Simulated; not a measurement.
**hypothetical zinc blende CsI with two functionals, pressure 0.9 GPa**

Start from CsI in the zinc blende structure (space group F-43m, No. 216; a = 8.7428 Å; a hypothetical phase, not in the database extracts checked).

(Cell as relaxed with PBE.)

Levels (PAW): PBE (420 eV, no spin-orbit coupling); PBEsol (420 eV, scalar-relativistic without spin-orbit coupling).

Each level relaxes its own structure.

```csv
base,PBE,PBEsol
volume per atom,83.53 Å³,78.25 Å³
lattice parameter a,8.743 Å,8.554 Å
band gap,3.72 eV,3.84 eV
```

It is then changed as follows: cell and atoms relaxed at a pressure of 0.9 GPa.

```tsv
quantity	PBE	PBEsol
smallest direct gap	4.05 eV	[?]
shift of the gap caused by the change	+0.12 eV	[?]
valley order (the lowest conduction-band minima on the path, energy above the VBM, named in the base's zone)	Γ 3.84 eV; X along ⟨100⟩ 5.04 eV	[?]
```

Q: What does PBEsol give?

A: 
- smallest direct gap, PBEsol: 4.18 eV
- shift of the gap caused by the change, PBEsol: +0.07 eV
- valley order (the lowest conduction-band minima on the path, energy above the VBM, named in the base's zone), PBEsol: Γ 3.91 eV; a point along ⟨100⟩, about 0.7 Å⁻¹ from Γ 5.09 eV

PBE's smallest direct gap lies 0.124 eV below PBEsol's; PBE's shift of the gap caused by the change lies 0.05 eV above PBEsol's; both put the valley at Γ lowest and the next one along ⟨100⟩, at X or close to it. Neither level is exact; PBEsol is the comparison here, not a measurement.

With I present, leaving out spin-orbit coupling can change the band edges. Load acts through the strain it causes; cell and atoms are relaxed under it. Whether these cells are dynamically stable was not tested.
